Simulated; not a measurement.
Si on the 1x1 (110) surface of zinc-blende InP (cut with top plane In + P), one in a 2x1 cell, started at the site 'top In'

Host crystal: zinc-blende InP, with a band gap (PBE, scalar-relativistic without spin-orbit coupling).

Calculation: PBE (plane waves to 420 eV, PAW).

Set-up: 21 atoms, 8.9 Å thick at the start under the adsorbate (thin: gaps and levels are the slab's own); mesh 3x4x1; 0.01 eV smearing; dipole correction on; 8 atoms held, the rest relaxed; symmetry of the start imposed; spin-polarised, ending with about 0.7 μB a cell, a value that depends on the mesh; orders that need a larger cell were not tried, no spin-orbit, no U, no dispersion correction. The slab shows no gap over 0.04 eV on its mesh. At the end it is bonded to In + 2 P. In PBE it is, or lies within 0.03 eV of, the lowest of the starts that converged.

```
Quantity                                                                                                                                                                        Result
-----------------------------------------------------------------------------------------------  -------------------------------------------------------------------------------------
energy of the end state, in which the adsorbate rearranged the host, against an atom of silicon                                                                                1.39 eV
work function of the top face                                                                                                                                                  4.40 eV
change of the step from the bottom to the top vacuum level, against the clean slab                                                                                            -0.33 eV
energy released by relaxation                                                                                                                                                  2.02 eV
height of the binding atom over the mean of the host atoms within 0.3 Å of the top one                                                                                         1.185 Å
largest move of a host atom                                                                                                                                                     1.01 Å
caution                                                                                          the host itself rearranges in this cell, so the energy holds part of a reconstruction
note                                                                                                                   in the relaxation the adsorbate left its starting site by 2.5 Å
cost                                                                                                                                                           roughly 90 core-minutes
```

A negative adsorption energy means that the adsorbate is more stable on the surface than in its reference.
